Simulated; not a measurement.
## FeS2: x(Cd) = 0.5, 12 atoms, Pmn2_1

Start from FeS2 (space group Pnnm, No. 58; a = 4.3675 Å, b = 5.3331 Å, c = 3.3444 Å; non-magnetic).

The other end (x = 1) is CdS₂ (space group Pnnm, No. 58; a hypothetical phase, not in the database extracts checked): 21.20 Å³/atom, gap 0.60 eV; this end may not be an ambient phase.

Now apply this change: Cd replaces 50.0 % of the Fe, ordered in a cell of 12 atoms (starting symmetry Pmn2_1) and fully relaxed.

Method: PBEsol, PAW, cutoff 420 eV, scalar-relativistic without spin-orbit coupling. Settings: 9×4×6 k-points, 0.05 eV Fermi–Dirac smearing, for the changed cell.

```csv
quantity,base,changed,shift
volume per atom,12.98 Å³,16.49 Å³,+3.51 Å³
density,5.11 g/cm³,4.98 g/cm³,-0.138 g/cm³
shortest interatomic distance,4.143 bohr,4.029 bohr,-0.114 bohr
band gap,0.92 eV,0.08 eV,-0.833 eV
"gap character (in this cell's own zone, which can be folded)",–,"indirect, Y → Z",–
mixing energy (to 0.01 eV only: unlike meshes or grids) (against an end that may be hypothetical),–,+0.17 eV/atom,–
"bowing parameter b of this ordering, from Eg = (1−x)Eg(0) + x Eg(1) − b x(1−x)",–,2.7 eV,–
```

These are small ordered cells, not random alloys; other orderings at the same x differ. Whether these cells are dynamically stable was not tested. Starting moments died away, wholly or in part, for x(Cd) = 0.5, 12 atoms, Pmn2_1 and the base; another magnetic solution may exist. The final runs are not spin-polarised. A zero or small gap of CdFeS4 can be the functional's error rather than a property of the material. Labels are those of the standard path for the cell's own space group.
